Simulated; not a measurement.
Structures of equal composition on the (110) surface of germanium: Sn on one of 2 atoms of the third shell, Cl on every dangling bond; Sn on one of 2 surface atoms, Cl on every dangling bond; Sn on one of 2 atoms under the surface, Cl on every dangling bond. The slabs share one bottom face, and each structure is named by its start. These are constructed structures in small cells; real faces may alloy, dewet or reconstruct in larger ones, and not all known structures of the face are among them. Slabs of about 16 Å with all that they carry, Fermi-Dirac smearing of 0.025 eV. Bottom of the slabs: built like the top, H on every dangling bond, free. Relaxed from the named starts with such symmetry as they have, on meshes of like density; energies extrapolated to zero smearing; no spin-orbit coupling, no U. Spin-polarised runs, if any, are marked in brackets, and their order is one that fits the cell; the others ran without spin. Where a second, spin-polarised start was run, the lower counts.

Calculation: PBE (plane waves to 420 eV, PAW).

Question: Rank these by energy per 1x1 cell (lowest first), as PBE gives it.

Answer: Sn on one of 2 atoms under the surface, Cl on every dangling bond (0.000 eV (like top atoms buckled by 0.9 Å), no gap over 0.04 eV on the mesh), Sn on one of 2 atoms of the third shell, Cl on every dangling bond (0.012 eV (like top atoms buckled by 0.7 Å), a narrow gap of 0.08 eV by band count), Sn on one of 2 surface atoms, Cl on every dangling bond (0.023 eV, a narrow gap of 0.06 eV by band count)
